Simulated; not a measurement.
Structures of equal composition on the (100) surface of silicon: 1 pair of surface atoms bonded, C on one of 2 surface atoms, no caps; 1 pair of surface atoms bonded, C on one of 2 atoms under the surface, no caps. The slabs share one bottom face, and each structure is named by its start. These are constructed structures in small cells; real faces may alloy, dewet or reconstruct in larger ones, and not all known structures of the face are among them. Slabs of 20 Si and C atoms in a 2x1 cell, Fermi-Dirac smearing of 0.025 eV. Bottom of the slabs: built like the top, H on every dangling bond, free. Relaxed from the named starts with such symmetry as they have, on meshes of like density; energies extrapolated to zero smearing; spin only where a row says so; no spin-orbit coupling, no U. Brackets mark spin-polarised runs, whose order is one that fits the cell. Where a second, spin-polarised start was run, the lower counts.

Computed with PBE (plane waves to 420 eV, PAW).

Q: Put the candidates in order of energy per 1x1 cell, lowest first, for PBE.

A: 1 pair of surface atoms bonded, C on one of 2 surface atoms, no caps (0.000 eV), 1 pair of surface atoms bonded, C on one of 2 atoms under the surface, no caps (0.160 eV)
